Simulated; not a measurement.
Consider this model of amorphous Si₂₄O₅₀Zr.

```yaml
crystal:
  lattice:
    - [11.46620, -0.14853, -0.82468]
    - [-0.14853, 9.92167, -0.11704]
    - [-0.82468, -0.11704, 9.96596]
  atoms:
    - { symbol: Si, position: [0.51913, 0.17343, 0.25303] }
    - { symbol: Si, position: [0.52766, 0.77377, 0.92749] }
    - { symbol: Si, position: [0.13212, 0.16531, 0.48675] }
    - { symbol: Si, position: [0.18041, 0.43732, 0.60293] }
    - { symbol: Si, position: [0.37560, 0.86854, 0.67939] }
    - { symbol: Si, position: [0.92865, 0.06633, 0.31298] }
    - { symbol: Si, position: [0.88580, 0.84582, 0.52459] }
    - { symbol: Si, position: [0.50332, 0.26684, 0.97350] }
    - { symbol: Si, position: [0.76036, 0.23524, 0.93006] }
    - { symbol: Si, position: [0.44215, 0.33866, 0.68945] }
    - { symbol: Si, position: [0.12626, 0.91512, 0.62735] }
    - { symbol: Si, position: [0.72630, 0.71774, 0.41163] }
    - { symbol: Si, position: [0.69439, 0.43557, 0.69831] }
    - { symbol: Si, position: [0.67260, 0.42755, 0.39401] }
    - { symbol: Si, position: [0.41198, 0.53280, 0.02786] }
    - { symbol: Si, position: [0.35989, 0.73053, 0.23445] }
    - { symbol: Si, position: [0.15699, 0.50930, 0.89850] }
    - { symbol: Si, position: [0.14439, 0.77572, 0.02350] }
    - { symbol: Si, position: [0.77557, 0.66489, 0.88448] }
    - { symbol: Si, position: [0.98208, 0.54820, 0.07973] }
    - { symbol: Si, position: [0.57599, 0.89246, 0.22087] }
    - { symbol: Si, position: [0.23509, 0.70218, 0.48710] }
    - { symbol: Si, position: [0.86389, 0.35515, 0.22610] }
    - { symbol: Si, position: [0.40101, 0.11422, 0.49543] }
    - { symbol: O, position: [0.87292, 0.70682, 0.42420] }
    - { symbol: O, position: [0.10063, 0.07470, 0.61119] }
    - { symbol: O, position: [0.64869, 0.69650, 0.92648] }
    - { symbol: O, position: [0.87656, 0.21798, 0.31267] }
    - { symbol: O, position: [0.55452, 0.44569, 0.71525] }
    - { symbol: O, position: [0.54145, 0.87577, 0.05806] }
    - { symbol: O, position: [0.32238, 0.41301, 0.62704] }
    - { symbol: O, position: [0.09989, 0.32048, 0.51299] }
    - { symbol: O, position: [0.41921, 0.59516, 0.18110] }
    - { symbol: O, position: [0.83910, 0.10907, 0.89881] }
    - { symbol: O, position: [0.99690, 0.84839, 0.65056] }
    - { symbol: O, position: [0.51717, 0.42641, 0.02364] }
    - { symbol: O, position: [0.27032, 0.16547, 0.48833] }
    - { symbol: O, position: [0.42558, 0.65700, 0.92735] }
    - { symbol: O, position: [0.97545, 0.45964, 0.21497] }
    - { symbol: O, position: [0.84930, 0.57852, 0.00463] }
    - { symbol: O, position: [0.89456, 0.98302, 0.17096] }
    - { symbol: O, position: [0.84524, 0.80682, 0.87555] }
    - { symbol: O, position: [0.27988, 0.68095, 0.34397] }
    - { symbol: O, position: [0.27326, 0.80088, 0.11358] }
    - { symbol: O, position: [0.75711, 0.58361, 0.73850] }
    - { symbol: O, position: [0.05359, 0.69499, 0.11207] }
    - { symbol: O, position: [0.45410, 0.18895, 0.09664] }
    - { symbol: O, position: [0.15553, 0.57411, 0.51941] }
    - { symbol: O, position: [0.63788, 0.58661, 0.41442] }
    - { symbol: O, position: [0.41307, 0.96968, 0.56611] }
    - { symbol: O, position: [0.42273, 0.11611, 0.34029] }
    - { symbol: O, position: [0.07098, 0.09875, 0.34228] }
    - { symbol: O, position: [0.81747, 0.30909, 0.07102] }
    - { symbol: O, position: [0.62478, 0.19682, 0.94861] }
    - { symbol: O, position: [0.41657, 0.26307, 0.82756] }
    - { symbol: O, position: [0.13233, 0.44618, 0.74683] }
    - { symbol: O, position: [0.48503, 0.22644, 0.58717] }
    - { symbol: O, position: [0.09059, 0.91989, 0.97790] }
    - { symbol: O, position: [0.48709, 0.86737, 0.79878] }
    - { symbol: O, position: [0.25024, 0.90683, 0.73427] }
    - { symbol: O, position: [0.61373, 0.05142, 0.25666] }
    - { symbol: O, position: [0.68456, 0.79669, 0.27189] }
    - { symbol: O, position: [0.35079, 0.72029, 0.60494] }
    - { symbol: O, position: [0.46401, 0.84058, 0.29285] }
    - { symbol: O, position: [0.76082, 0.33212, 0.80346] }
    - { symbol: O, position: [0.71457, 0.38143, 0.54867] }
    - { symbol: O, position: [0.77343, 0.44272, 0.29866] }
    - { symbol: O, position: [0.57423, 0.31834, 0.31763] }
    - { symbol: O, position: [0.74464, 0.82542, 0.54684] }
    - { symbol: O, position: [0.15583, 0.67468, 0.89409] }
    - { symbol: O, position: [0.05228, 0.45818, 0.97989] }
    - { symbol: O, position: [0.15594, 0.83811, 0.48838] }
    - { symbol: O, position: [0.28313, 0.46013, 0.97823] }
    - { symbol: O, position: [0.89205, 0.98374, 0.43924] }
    - { symbol: Zr, position: [0.92245, 0.95712, 0.98348] }
```

Methods: PBE, scalar-relativistic without spin-orbit coupling; r2SCAN, scalar-relativistic without spin-orbit coupling; HSE06, scalar-relativistic without spin-orbit coupling. Neutral PBE cell, which sets geometry, pressure and energy: sampling: a 2×2×2 Γ-centred mesh; Fermi-Dirac width 0.02 eV; no spin polarisation. Exact exchange is cut at the faces of this 10 Å cell, which leaves hybrid gaps a finite-size error.

A CHGNet melt-quench gave the starting glass, which DFT then relaxed. O atoms were pushed apart under 1.9 Å during the dynamics, to hinder bonds among them. The hot cell started wider than the set density and was brought back towards it in steps. It is the lowest in DFT energy of 2 quenches. It is a model cell: composition and starting density were chosen by hand, and all elements were melted together. No dispersion term was used. Its density started from a set value of 2.31 and ended at 2.31 g/cm³. Cooling (nominally 320 K/ps over its main leg) ran many orders faster than in experiment, which tends to leave more defects and strain. A cell of this size samples the disorder only roughly. The volume was held where the preparation left it and the shape relaxed.

**Question.** Give the pressure, the energy against reference phases and the spacing of the highest filled and lowest empty levels.

**Answer.** 
```yaml
Pressure on a 2×2×2 Γ-centred mesh: 2.36 GPa
Largest force and stress component on that mesh (the relaxation ran on the zone centre alone): 0.03 eV/Å and 2.4 GPa
Energy relative to alpha cristobalite + ZrSiO4 (I4_1/amd) (lowest mix at this level among the phases computed, not always the ambient ones): 0.102 eV/atom
Gap between localised states on a 2×2×2 Γ-centred mesh (PBE): 4.94 eV
Gap between localised states at the zone centre (PBE): 4.94 eV
Gap between localised states at the zone centre (r2SCAN): 5.54 eV
Gap between localised states at the zone centre (HSE06): 6.74 eV
Distance between the nearest levels spread over more than a fifth of the atoms or a third of the atoms of their main element (six at least) (PBE, zone centre): 5.66 eV
```

**Question.** At PBE and the zone centre, how localised are the states just below and above the Fermi level (participation number: the atoms over which a state spreads)?

**Answer.** The highest filled state is spread over 3.1 atoms' worth, largest on O69, with weights by element (charge in smoothed Voronoi cells) O 0.96, Si 0.04, Zr 0.00. The lowest empty state is spread over 5.2 atoms' worth, largest on Zr75, with weights by element (charge in smoothed Voronoi cells) O 0.48, Zr 0.42, Si 0.10.

At PBE the levels at both edges of the gap are localised (band-tail or defect states), and the nearest spread-out levels lie 5.7 eV apart at the zone centre.

Neighbours within Si-Si 2.60 Å, Si-O 1.90 Å, Si-Zr 2.93 Å, O-O 1.58 Å, O-Zr 2.65 Å, Zr-Zr 3.41 Å count as bonded. Two cations that share two anions don't count as bonded, nor two that share one unless they lie closer than Si-Si 2.38 Å, Si-Zr 2.85 Å, Zr-Zr 3.32 Å.

Added carriers, by PBE, scalar-relativistic without spin-orbit coupling on the zone centre alone. Charged cells keep the cell fixed and stand in a uniform background, with no image correction, at a width of 0.01 eV; where the count is odd the moment is locked at 1 μB, unless the neutral cell bore moments. Each starts from the undistorted neutral geometry alone. PBE's self-interaction favours spread-out carriers, so it can miss traps that a hybrid finds.

**Question.** What happens at PBE when the cell takes an extra electron and the atoms relax?

**Answer.** Relaxation lowers the charged cell by 0.28 eV. The largest moves are O34 0.55 Å, O42 0.42 Å, Si9 0.23 Å, O27 0.23 Å. The level that holds the added charge spreads over 3.7 atoms' worth, most on Zr75 (weight 0.50): a localised (trapped) carrier, which neighbours of that atom can share. No bond crosses its cut-off with a change of over 0.15 Å (metal-metal contacts aside). Made neutral again at that geometry, the cell lies +0.62 eV from the neutral start.

**Question.** What happens at PBE when the cell takes a hole and the atoms relax?

**Answer.** Relaxation lowers the charged cell by 0.05 eV. The largest moves are O53 0.09 Å, O28 0.08 Å, O69 0.06 Å, O34 0.06 Å. The level that was emptied spreads over 10.7 atoms' worth, most on O69 (weight 0.20): a partly localised carrier. No bond crosses its cut-off with a change of over 0.15 Å (metal-metal contacts aside). Made neutral again at that geometry, the cell lies +0.08 eV from the neutral start.
